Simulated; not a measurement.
The structure below was relaxed with r2SCAN/PAW, spin-orbit coupling left out.

Space group Fm-3m (No. 225); a = 4.4113 Å, b = 4.4113 Å, c = 4.4113 Å, α = 90.00°, β = 90.00°, γ = 90.00°

```csv
atom,site,symmetry,x,y,z
N,4a,m-3m,0.0000,0.0000,0.0000
Nb,4b,m-3m,0.5000,0.5000,0.5000
```

Q: Write out a cell with all atoms.

A: 
```xyz
8
Lattice="4.4113 0.0000 0.0000 0.0000 4.4113 0.0000 0.0000 0.0000 4.4113" Properties=species:S:1:pos:R:3 pbc="T T T"
N      0.0000     0.0000     0.0000
Nb     2.2056     0.0000     0.0000
N      0.0000     2.2056     2.2056
Nb     2.2056     2.2056     2.2056
N      2.2056     0.0000     2.2056
Nb     0.0000     0.0000     2.2056
N      2.2056     2.2056     0.0000
Nb     0.0000     2.2056     0.0000
```
This is the conventional cell.

No phonon test of stability was made. All final runs are without spin polarisation. The cell was made from TaN by this change: Ta → Nb.
